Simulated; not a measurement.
One Al atom replaced by Mg at boundaries of Al (fcc). One solute atom a bicrystal cell (high coverage: it repeats every 2.9 Å along the tilt axis, 4.0 Å in Σ5), four sites within some 2 Å of a boundary against the site farthest from both (only 3.9 to 5.0 Å away, so not quite bulk); the lowest of the four is given, negative where the solute is drawn in.

Candidates: Σ5 (310) [001] symmetric tilt; Σ17 (223) [1-10] symmetric tilt; Σ9 (221) [1-10] symmetric tilt; Σ3 (112) [1-10] symmetric tilt. Spin-orbit coupling is left out.

Rank these by segregation energy (lowest first), as PBE gives it.

Σ5 (310) [001] symmetric tilt (-0.47 eV), Σ9 (221) [1-10] symmetric tilt (-0.38 eV), Σ3 (112) [1-10] symmetric tilt (-0.17 eV), Σ17 (223) [1-10] symmetric tilt (-0.050 eV)
